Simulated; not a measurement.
# A computed series for CsPbBr3: response to strain

Base system: CsPbBr3 in the cubic perovskite structure (space group Pm-3m, No. 221).

```yaml
crystal:
  lattice:
    - [6.00278, 0.00000, 0.00000]
    - [0.00000, 6.00278, 0.00000]
    - [0.00000, 0.00000, 6.00278]
  atoms:
    - { symbol: Cs, position: [0.00000, 0.00000, 0.00000] }
    - { symbol: Pb, position: [0.50000, 0.50000, 0.50000] }
    - { symbol: Br, position: [0.50000, 0.00000, 0.50000] }
    - { symbol: Br, position: [0.00000, 0.50000, 0.50000] }
    - { symbol: Br, position: [0.50000, 0.50000, 0.00000] }
```

Strains are applied to the cell and any free atomic positions relax.

Method: PBE, no SOC.

| isotropic strain (%) | band gap (eV) |
|---|---|
| 0 | 1.78 |
| 0.6 | 1.84 |
| 1.2 | 1.89 |
| 1.8 | ? |
| 2.4 | 1.99 |
| 3 | 2.03 |

Task: Fit E_g = E₀ + Dε (ε in %) to the rows shown and predict the withheld row.

Result: Least squares on the printed values gives E₀ = 1.79 eV, D = 83.1 meV per % of strain (largest residual 0.01 eV); this predicts 1.94 eV, and the run gives 1.94 eV, in agreement.

With Pb present, leaving out spin-orbit coupling can change the band edges. No phonon test of stability was made. Many cubic perovskites are stable only at high temperature; tilts and polar distortions were not tested. This is not the structure that CsPbBr3 has at room temperature and ambient pressure.
